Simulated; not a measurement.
# Pt with two functionals, Sn on a Pt site

Start from a 12-atom supercell of Pt in the fcc (Cu type) structure (space group Fm-3m, No. 225; a = 3.970 Å) at its relaxed geometry.

(Cell as relaxed with PBE.)

Levels (PAW, earlier PAW set): PBE (420 eV, no spin-orbit coupling); r2SCAN (500 eV, no spin-orbit coupling).

Each level relaxes its own structure.

It is then changed as follows: a neutral Sn on a Pt site, atoms relaxed at fixed cell, starting from a slightly rattled geometry.

```tsv
quantity	PBE	r2SCAN
pressure	5.4 GPa	?
```

Task: Predict the r2SCAN column.

Result: 
- pressure, r2SCAN: 5.7 GPa

PBE's pressure lies 0.22 GPa below r2SCAN's. Neither level is exact; r2SCAN is the comparison here, not a measurement.

The cell is small, so the values are those of an ordered compound at a high defect concentration; dilute-limit values will differ. All final runs are without spin polarisation.
